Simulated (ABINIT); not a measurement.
## Input and output of a self-consistent single point for KTlSe2 (I4/mcm, 8 atoms in the cell) (ABINIT)

Computed with LDA (PW92), norm-conserving pseudopotentials (PseudoDojo nc-sr-04 LDA standard) (plane waves; ABINIT).

The input file:

```
# KTlSe2, PseudoDojo nc-sr-04 LDA standard
pp_dirpath "./"
pseudos "K.upf, Tl.upf, Se.upf"
acell 6.7685963811 6.7685963811 6.7685963811 Angstrom
rprim
        -0.6009983121    0.6009983121    0.5268795477
         0.6009983121   -0.6009983121    0.5268795477
         0.6009983121    0.6009983121   -0.5268795477
natom 8
ntypat 3
znucl 19 81 34
typat 1 1 2 2 3 3 3 3
xcart
        -0.0000000000    0.0000000000    1.7831175000
        -0.0000000000    0.0000000000    5.3493525000
        -0.0000000000    4.0679150000    1.7831175000
         4.0679150000    0.0000000000    1.7831175000
         1.4351604120    5.5030754120    0.0000000000
         2.6327545880   -1.4351604120    3.5662350000
         2.6327545880    1.4351604120   -0.0000000000
         1.4351604120    2.6327545880    3.5662350000
      Angstrom
ecut 1170 eV
ixc 7
occopt 1
nband 58
kptopt 1
ngkpt 3 3 3
nshiftk 1
shiftk 0 0 0
nstep 50
toldfe 1.0e-09
diemac 12
prtwf 0
prtden 0
enunit 1
```

Log, with long lists cut:

```
 Symmetries : space group I4/m c m (#140); Bravais tI (body-center tetrag.)

 -outvars: echo values of preprocessed input variables --------
            acell      1.2790793464E+01  1.2790793464E+01  1.2790793464E+01 Bohr
           diemac      1.20000000E+01
             ecut      4.29967107E+01 Hartree
           enunit           1
              ixc           7
         kptrlatt        3    0    0      0    3    0      0    0    3
          kptrlen      3.83723804E+01
            natom           8
            nband          58
            ngfft          80      80      80
             nkpt           6
            nstep          50
             nsym          16
           ntypat           3
            rprim     -6.0099831210E-01  6.0099831210E-01  5.2687954770E-01
                       6.0099831210E-01 -6.0099831210E-01  5.2687954770E-01
                       6.0099831210E-01  6.0099831210E-01 -5.2687954770E-01
          spgroup         140
           toldfe      1.00000000E-09 Hartree
            typat      1  1  2  2  3  3  3  3
             xred      2.5000000002E-01  2.5000000002E-01  0.0000000000E+00
                       7.5000000002E-01  7.5000000002E-01  0.0000000000E+00
                       7.5000000002E-01  2.5000000002E-01  5.0000000000E-01
                       2.5000000002E-01  7.5000000002E-01  5.0000000000E-01
                       6.7640000002E-01  1.7640000002E-01  8.5279999999E-01
                       3.2360000003E-01  8.2360000003E-01  1.4720000001E-01
                       1.7640000002E-01  3.2360000003E-01  5.0000000000E-01
                       8.2360000003E-01  6.7640000002E-01  5.0000000000E-01
            znucl       19.00000   81.00000   34.00000

== DATASET  1 ==================================================================

 Exchange-correlation functional for the present dataset will be:
  LDA: Perdew-Wang 92 LSD fit to Ceperley-Alder data - ixc=7
 Citation for XC functional:
  J.P.Perdew and Y.Wang, PRB 45, 13244 (1992)

 Real(R)+Recip(G) space primitive vectors, cartesian coordinates (Bohr,Bohr^-1):
 R(1)= -7.6872453  7.6872453  6.7392075  G(1)=  0.0000000  0.0650428  0.0741927
 R(2)=  7.6872453 -7.6872453  6.7392075  G(2)=  0.0650428  0.0000000  0.0741927
 R(3)=  7.6872453  7.6872453 -6.7392075  G(3)=  0.0650428  0.0650428  0.0000000
 Unit cell volume ucvol=  1.5929799E+03 bohr^3
 Angles (23,13,12)=  1.06117140E+02  1.06117140E+02  1.16410280E+02 degrees

 getcut: wavevector=  0.0000  0.0000  0.0000  ngfft=  80  80  80
         ecut(hartree)=     42.997   => boxcut(ratio)=   2.11893

12 -1012 2 -1 2170                            pspcod,pspxc,lmax,lloc,mmax
     nproj     2     2     2

12 -1012 2 -1 1936                            pspcod,pspxc,lmax,lloc,mmax
     nproj     2     2     2

12 -1012 2 -1 1198                            pspcod,pspxc,lmax,lloc,mmax
     nproj     2     2     2

   2.20533210E+04                                ecore*ucvol(ha*bohr**3)

_setup2: Arith. and geom. avg. npw (full set) are   21453.741   21453.734

--- !BeginCycle
solver: {iscf: 7, nstep: 50, nline: 4, wfoptalg: 0, }
tolerances: {toldfe: 1.00E-09, }
...

     iter   Etot(hartree)      deltaE(h)  residm     vres2
 ETOT  1  -653.40357060686    -6.534E+02 1.450E+00 1.582E+04
 ETOT  2  -665.31973269020    -1.192E+01 2.479E-02 1.406E+04
 ETOT  3  -665.98027321048    -6.605E-01 1.243E-02 2.697E+03
 ETOT  4  -666.05355960833    -7.329E-02 4.570E-03 1.143E+03
 ETOT  5  -666.09715251937    -4.359E-02 3.086E-03 1.562E+02
 ETOT  6  -666.10362774883    -6.475E-03 3.704E-03 1.349E+00
   [... 2 lines left out ...]
 ETOT  9  -666.10371572986    -8.893E-07 7.369E-04 5.077E-03
 ETOT 10  -666.10371603420    -3.043E-07 1.228E-03 1.896E-05
 ETOT 11  -666.10371603961    -5.413E-09 3.164E-04 2.630E-06
 ETOT 12  -666.10371604005    -4.394E-10 4.893E-04 2.753E-06
 ETOT 13  -666.10371604008    -3.217E-11 1.317E-04 2.028E-08

 At SCF step   13, etot is converged :
  for the second time, diff in etot=  3.217E-11 < toldfe=  1.000E-09

 Cartesian components of stress tensor (hartree/bohr^3)
  sigma(1 1)=  7.88652019E-05  sigma(3 2)=  0.00000000E+00
  sigma(2 2)=  7.88652019E-05  sigma(3 1)=  0.00000000E+00
  sigma(3 3)=  8.97037249E-05  sigma(2 1)=  0.00000000E+00

 ----iterations are completed or convergence reached----

 reduced coordinates (array xred) for    8 atoms
       0.250000000023      0.250000000023      0.000000000000
       0.750000000023      0.750000000023      0.000000000000
       0.750000000023      0.250000000023      0.500000000000
       0.250000000023      0.750000000023      0.500000000000
       0.676400000019      0.176400000019      0.852799999992
       0.323600000027      0.823600000027      0.147200000008
       0.176400000019      0.323600000027      0.500000000000
       0.823600000027      0.676400000019      0.500000000000
 cartesian forces (eV/Angstrom) at end:
    1     -0.00000000000000    -0.00000000000000     0.00000000000000
    2     -0.00000000000000    -0.00000000000000     0.00000000000000
    3      0.00000000000000    -0.00000000000000     0.00000000000000
    4     -0.00000000000000    -0.00000000000000     0.00000000000000
    5     -0.10811277246597    -0.10811277246597     0.00000000000000
    6      0.10811277246597     0.10811277246597     0.00000000000000
    7      0.10811277246597    -0.10811277246597    -0.00000000000000
    8     -0.10811277246597     0.10811277246597     0.00000000000000
 frms,max,avg= 6.2418938E-02 1.0811277E-01   0.000E+00  0.000E+00  0.000E+00 e/A
 length scales= 12.790793464320 12.790793464320 12.790793464320 bohr
              =  6.768596381100  6.768596381100  6.768596381100 angstroms
 Fermi (or HOMO) energy (eV) =   2.56184   Average Vxc (eV)=  -9.60007
 Eigenvalues (   eV  ) for nkpt=   6  k points:
 kpt#   1, nband= 58, wtk=  0.03704, kpt=  0.0000  0.0000  0.0000 (reduced coord)
 -44.13192  -44.13192  -44.13189  -44.13179  -44.13119  -44.13113  -44.13099  -44.13099
 -43.99025  -43.99020  -43.99018  -43.99018  -43.95302  -43.95300  -43.95300  -43.95292
 -43.91934  -43.91931  -43.91921  -43.91921  -26.49954  -26.45533  -10.47337  -10.22180
 -10.22180  -10.14268  -10.14268  -10.00580   -9.91720   -9.53953   -9.53953   -9.48220
  -8.24768   -8.11490   -8.08199   -8.08199   -8.04173   -8.00591   -7.87055   -7.49893
  -7.33803   -7.33803   -2.95865   -2.40236   -0.73663    0.12782    0.12782    0.34146
   0.34146    1.51874    2.16443    2.35449    2.53947    2.53947    3.58157    4.86599
   6.70270    7.27833
 prteigrs : prtvol=0 or 1, do not print more k-points.

--- !EnergyTerms
comment             : Components of total free energy in Hartree
kinetic             :  3.96530616226501E+02
hartree             :  1.98960499391267E+02
xc                  : -1.45767649595965E+02
Ewald energy        : -3.54233724134710E+02
psp_core            :  1.38440673694221E+01
local_psp           : -5.59260532823517E+02
non_local_psp       : -2.16176992473080E+02
total_energy        : -6.66103716040081E+02
total_energy_eV     : -1.81256039077391E+04
band_energy         : -8.12373629565750E+01
...

-Cartesian components of stress tensor (GPa)         [Pressure= -2.4266E+00 GPa]
- sigma(1 1)=  2.32029396E+00  sigma(3 2)=  0.00000000E+00
- sigma(2 2)=  2.32029396E+00  sigma(3 1)=  0.00000000E+00
- sigma(3 3)=  2.63917426E+00  sigma(2 1)=  0.00000000E+00

 Calculation completed.
```

The run converged in 13 iterations.

The starting cell comes from a database of computed structures (which also holds hypothetical and non-ambient phases and stackings), without a prior relaxation at this level.

Cost on one core of a shared machine: roughly 7 min.
